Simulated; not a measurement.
**Step by step: surface energy of the ZnO(1 0 -1 0) slab, the mean of its two faces**

This concerns the surface energy of the ZnO(1 0 -1 0) slab, the mean of its two faces. Reaction: 16 ZnO (wurtzite) → cell A.

A: a slab of ZnO (wurtzite, P6₃mc) cut along (1 0 -1 0), 32 atoms, rectangular cell of 3.28 × 5.29 Å (17.4 Å²), symmetry Pmc2₁, 20.8 Å thick under 16 Å of vacuum, in-plane vectors held at the crystal's; planes from bottom to top: ZnO × 16; all atoms within 0.5 Å of the crystal's sites, so no reconstruction; spin state with PBE: run without spin.

The program with PAW potentials; structures come from PBE relaxations, nuclei static, no net charge. The program runs with its PAW set soft_1. Other levels take these structures. The lattices are those relaxed with PBE, so at other levels the solids can be strained, which adds to the spread. Larger cells are relaxed from a start prepared with the learned potential CHGNet, on a coarser mesh till forces fall under 0.03 eV/Å, which some starts already meet. A dispersion term (D3(BJ), or D4 for r2SCAN) was computed beside these levels and is taken off wherever the name lacks it.

Total energies of the cells in eV, at zero smearing width. They compare only within one column; the weights balance every element.

```
cell                   atoms  weight        r2SCAN        PBEsol
---------------------  -----  ------  ------------  ------------
A: ZnO(1 0 -1 0) slab     32      +1  -62316.34641  -61471.74133
ZnO (wurtzite)             4      −8   -7789.82470   -7684.21954
```

r2SCAN: (-62316.34641) − 8 × (-7789.82470) = 2.2512 eV; dividing by 2 × 17.364 Å² and converting at 16.022 J/m² per eV/Å² gives 1.04 J/m².

PBEsol: (-61471.74133) − 8 × (-7684.21954) = 2.0150 eV; dividing by 2 × 17.364 Å² and converting at 16.022 J/m² per eV/Å² gives 0.93 J/m².
